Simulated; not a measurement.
Start of a relaxation of (V,Nb)N alloy cell NbVN2 (rock salt start), prepared with a machine-learned potential:

```xyz
16
Lattice="0.0000 4.3290 4.3290 4.3219 0.0000 4.3290 4.3219 4.3290 0.0000" Properties=species:S:1:pos:R:3 pbc="T T T"
V      0.0000     0.0000     0.0000
Nb     2.1610     2.1645     0.0000
Nb     2.1610     0.0000     2.1645
V      4.3219     2.1645     2.1645
V      0.0000     2.1645     2.1645
Nb     2.1610     4.3290     2.1645
Nb     2.1610     2.1645     4.3290
V      4.3219     4.3290     4.3290
N      2.1609     2.1645     2.1645
N      4.3219     4.3290     2.1645
N      4.3219     2.1645     4.3290
N      6.4829     4.3290     4.3290
N      2.1610     4.3290     4.3290
N      4.3219     6.4935     4.3290
N      4.3219     4.3290     6.4935
N      6.4829     6.4935     6.4935
```

These are PBE (plane waves to 420 eV, PAW) values and carry that method's errors. Scalar-relativistic, without spin–orbit coupling; the runs are not spin-polarised. Its k-point mesh 5×5×5, Fermi–Dirac width 0.05 eV.

Held fixed: nothing of the cell; free forces relaxed under 0.03 eV/Å.

**Question.** What does it relax into, and how much energy is released?

**Answer.** The energy falls by 0.083 eV, and the end has space group P4/mmm, which the start had and the run cannot lower.

```xyz
16
Lattice="0.0000 4.2981 4.2981 4.2821 0.0000 4.2981 4.2821 4.2981 0.0000" Properties=species:S:1:pos:R:3 pbc="T T T"
V      0.0000     0.0000     0.0000
Nb     2.1411     2.1490     0.0000
Nb     2.1411     0.0000     2.1490
V      4.2821     2.1490     2.1490
V      0.0000     2.1490     2.1490
Nb     2.1411     4.2981     2.1490
Nb     2.1411     2.1490     4.2981
V      4.2821     4.2981     4.2981
N      2.1411     2.1490     2.1490
N      4.2821     4.2981     2.1490
N      4.2821     2.1490     4.2981
N      6.4232     4.2981     4.2981
N      2.1411     4.2981     4.2981
N      4.2821     6.4471     4.2981
N      4.2821     4.2981     6.4471
N      6.4232     6.4471     6.4471
```
